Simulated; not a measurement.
Base system: Ge2Sb2Te5 (space group P-3m1, No. 164; a = 4.293 Å, c = 17.634 Å). Axes: x lies along a and z along c of the hexagonal cell.

Level of theory: PBE, no spin-orbit coupling.

Strains are applied to the cell and any free atomic positions relax; under biaxial strain the out-of-plane vector relaxes too.

One change was made to it. Results:

| quantity | base | after |
|---|---|---|
| pressure (mean of the normal stresses, compression positive) | 0.00 GPa | -0.31 GPa |
| band gap | 0.53 eV | 0.53 eV |

Task: Which of these changes matches the shifts?
A) uniaxial strain ε_yy = +1.02 %
B) biaxial strain −2.97 %, plane normal [001], relaxed out of plane
C) isotropic strain +1.88 %
D) biaxial strain +2.62 %, plane normal [001], relaxed out of plane

Result: A, uniaxial strain ε_yy = +1.02 %. For comparison, the band gap in the other runs: biaxial strain +2.62 %, plane normal [001], relaxed out of plane gives 0.40 eV; biaxial strain −2.97 %, plane normal [001], relaxed out of plane gives 0.34 eV; isotropic strain +1.88 % gives 0.61 eV.

With Sb and Te present, leaving out spin-orbit coupling can change the band edges. Whether these cells are dynamically stable was not tested.
